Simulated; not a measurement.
Pressure series in LaAgSO

Consider LaAgSO (space group P4/nmm, No. 129).

```yaml
crystal:
  lattice:
    - [4.03068, 0.00000, 0.00000]
    - [0.00000, 4.03068, 0.00000]
    - [0.00000, 0.00000, 8.84995]
  atoms:
    - { symbol: La, position: [0.00000, 0.50000, 0.86141] }
    - { symbol: La, position: [0.50000, 0.00000, 0.13859] }
    - { symbol: Ag, position: [0.50000, 0.50000, 0.50000] }
    - { symbol: Ag, position: [0.00000, 0.00000, 0.50000] }
    - { symbol: S, position: [0.00000, 0.50000, 0.30805] }
    - { symbol: S, position: [0.50000, 0.00000, 0.69195] }
    - { symbol: O, position: [0.00000, 0.00000, 0.00000] }
    - { symbol: O, position: [0.50000, 0.50000, 0.00000] }
```

Cell and atoms are relaxed at each pressure.

The values are results of DFT with PBEsol, PAW potentials and a 420 eV plane-wave cutoff, without spin-orbit coupling, not measurements.

```tsv
variant	band gap	c/a ratio	volume per atom
base	1.32 eV	2.196	17.97 Å³
pressure −2 GPa	1.27 eV	2.216	18.45 Å³
pressure −1 GPa	1.30 eV	2.206	18.20 Å³
pressure 1.8 GPa	1.36 eV	2.179	17.60 Å³
pressure 4.2 GPa	1.40 eV	2.159	17.16 Å³
pressure 9 GPa	1.47 eV	2.124	16.43 Å³
pressure 18 GPa	1.57 eV	2.073	15.41 Å³
pressure 30 GPa	1.52 eV	2.022	14.44 Å³
pressure 45 GPa	1.19 eV	1.975	13.56 Å³
pressure 60 GPa	0.92 eV	1.937	12.89 Å³
```

Load acts through the strain it causes; cell and atoms are relaxed under it. No phonon test of stability was made. No other phases were tried under pressure.
